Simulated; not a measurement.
Functionals compared on F on the 1x1 (001) (indexed on the two-atom tetragonal cell) surface of TiAl (cut with top plane Al), one in a 2x2 cell, started at the site 'bridge Al-Al (span 2.8 Å)', in the program (plane waves, PAW). The structure was relaxed with PBE; the other rows are single points on it, each with its references at the same level. Cutoff 420 eV (500 eV for r2SCAN).

Model: 21-atom slab, 7.9 Å thick at the start under the adsorbate (thin: gaps and levels are the slab's own), 5x5x1 mesh, Fermi-Dirac 0.1 eV, dipole correction, 8 atoms held, the rest relaxed; start symmetry kept, larger cells not searched; no spin, no spin-orbit, no U, no dispersion correction. At the end it is bonded to 2 Al. In PBE it is, or lies within 0.03 eV of, the lowest of the starts that converged. These notes are the PBE run's. Adsorption energies are against ½ F2(g). A negative adsorption energy means that the adsorbate is more stable on the surface than in its reference.

```csv
functional,adsorption energy (eV),work function of the top face (eV),change of the work function (eV),rough cost of the single point
PBE,-4.42,4.12,-0.01,–
RPBE,(withheld),(withheld),(withheld),roughly 40 core-seconds
r2SCAN,-4.71,4.11,-0.03,about 90 core-seconds (a rough figure)
```

Q: Fill in the missing entries.

A: 
- RPBE, adsorption energy (eV): -4.26
- RPBE, work function of the top face (eV): 4.03
- RPBE, change of the work function (eV): -0.03

The program is a first-principles code.
